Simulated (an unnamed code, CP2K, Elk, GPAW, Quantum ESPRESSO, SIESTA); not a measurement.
# Code comparison for Te₂Ru (P1, 6 atoms in the cell)

Self-consistent single point, at a second geometry (atoms moved at random). First geometry:

```xyz
6
Lattice="5.2760 0.0000 0.0000 0.0000 6.3712 0.0000 0.0000 0.0000 3.9997" Properties=species:S:1:pos:R:3 pbc="T T T"
Te     1.1597     2.3376     0.0000
Te     4.1163     4.0335     0.0000
Te     3.7977     0.8479     1.9999
Te     1.4783     5.5232     1.9999
Ru     0.0000     0.0000     0.0000
Ru     2.6380     3.1856     1.9999
```

Second geometry:
```xyz
6
Lattice="5.2760 0.0000 0.0000 0.0000 6.3712 0.0000 0.0000 0.0000 3.9997" Properties=species:S:1:pos:R:3 pbc="T T T"
Te     1.1648     2.3614     0.0069
Te     4.0886     4.0295     0.0108
Te     3.8076     0.8215     1.9862
Te     1.4727     5.5792     1.9958
Ru     0.0459    -0.0643     0.0564
Ru     2.6103     3.2006     1.9435
```

Shared settings, as the unnamed code writes them: kpoints.mp_grid.grid = 3 3 4; scf.occupations.method = fermi_dirac; scf.occupations.width = 0.01 eV. Potentials and cutoffs stand in the table.

```
code                                                                                                                                      model  ΔF from the first geometry (meV/atom)  pressure (GPa)  largest force (eV/Å)  gap on the mesh (eV)       cutoff
----------------  -----------------------------------------------------------------------------------------------------------------------------  -------------------------------------  --------------  --------------------  --------------------  -----------
unnamed                                                                                                         PBEsol, PAW files made with PBE                                   26.2            1.16                 1.665                 0.460      default
Elk                                           PBEsol, all-electron FP-LAPW, Elk's shipped species files, APW+lo basis with extra local orbitals                                   26.3               –                     –                 0.467   rgkmax 7.5
CP2K                                                                 PBEsol, GPW, TZVP-MOLOPT-SR-GTH basis, GTH-PBE potentials (GTH_POTENTIALS)                                   30.9            5.94                 1.853                 0.514  grid 500 Ry
GPAW                                                                                      PBEsol, GPAW PAW datasets PBEsol (made by gpaw-setup)                                   25.1            0.13                 1.619                 0.459       600 eV
Quantum ESPRESSO                                                                           PBEsol, GBRV 1.5 ultrasoft (PBESOL) pseudopotentials                                   28.2            2.75                 1.766                 0.543        40 Ry
SIESTA            GGA PBEsol, numerical atomic orbitals DZP, PseudoDojo PBEsol standard norm-conserving potentials (rewritten from UPF to PSML)                                   33.5            5.21                 1.969                 0.457  grid 400 Ry
```

Size of the force on each atom (eV/Å): Sizes of forces hide their directions.

```csv
code,Te1,Te2,Te3,Te4,Ru5,Ru6
unnamed code,0.655,0.467,0.546,1.209,1.665,0.992
CP2K,0.820,0.550,0.693,1.422,1.853,1.126
GPAW,0.617,0.447,0.521,1.168,1.619,0.954
Quantum ESPRESSO,0.735,0.519,0.580,1.292,1.766,1.068
SIESTA,0.912,0.597,0.804,1.537,1.969,1.204
```

A dash marks a value that a program does not give, or that is left out as unsure.

Gaps are read on the mesh.

On the unnamed code's run: spin-orbit coupling is off.

The spread over the programs that give each value: ΔF from the first geometry within 8.4 meV/atom; pressure within 5.81 GPa; largest force within 0.350 eV/Å; gap on the mesh within 0.086 eV.

CP2K and SIESTA use small atom-centred bases, whose incompleteness enters pressures, forces and empty levels differently from a plane-wave cutoff. Elk treats all electrons, but the usual bases taken here (sphere radii, linearisation, local orbitals, empty states) were not tested for convergence, so the values are no reference for the others. The unnamed code's pressure is given at a fixed set of plane waves, as the other plane-wave codes print theirs; with its correction for the finite basis it is 1.25 GPa. In the force vectors, CP2K (by 0.214), Quantum ESPRESSO (by 0.109) and SIESTA (by 0.330) lie more than 0.08 eV/Å from the median of the plane-wave programs.

The starting cell comes from a database of computed structures (which also holds hypothetical and non-ambient phases and stackings), without a prior relaxation at this level. Its lattice was rescaled by a random factor within 2.5 % of one. For this run, on top of that: atoms moved at random.

Keys are those of the unnamed code.
